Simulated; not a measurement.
Band offsets of CdSe less MgTe at a (001) junction, both in the zinc blende type (MgTe and CdSe held in this type, which need not be the stable form) on the lattice of CdSe, plain interfaces, from a 6/6 superlattice relaxed at PBE. Every level ran on that geometry; hybrids on coarser meshes.

Levels used, each named beside its values: PBE (plane waves to 420 eV, PAW); HSE06 (plane waves to 420 eV, PAW). Geometries and values that name no level are of the first. Spin–orbit coupling is left out; with elements this heavy it can move edges by tenths of an eV. Its k-point mesh 6×6×1, Fermi–Dirac width 0.01 eV. HSE06 ran on meshes of its own (5×5×3, 4×4×1); its edges and gaps are taken over the mesh and over extra points off it, mostly where PBE has its edges.

```csv
level,valence offset (eV),conduction offset (eV),alignment
PBE,-0.08,-1.90,type II
"HSE06 edges, PBE line-up",…,…,…
HSE06,…,…,–
```

Question: Some entries are withheld; supply them.

Answer: 
- HSE06 edges, PBE line-up, valence offset (eV): -0.12
- HSE06 edges, PBE line-up, conduction offset (eV): -1.87
- HSE06 edges, PBE line-up, alignment: type II
- HSE06, valence offset (eV): -0.16
- HSE06, conduction offset (eV): -1.92

Against the last row, PBE's valence offset differs by +0.08 eV and its conduction offset by +0.02 eV (PBE less that row).
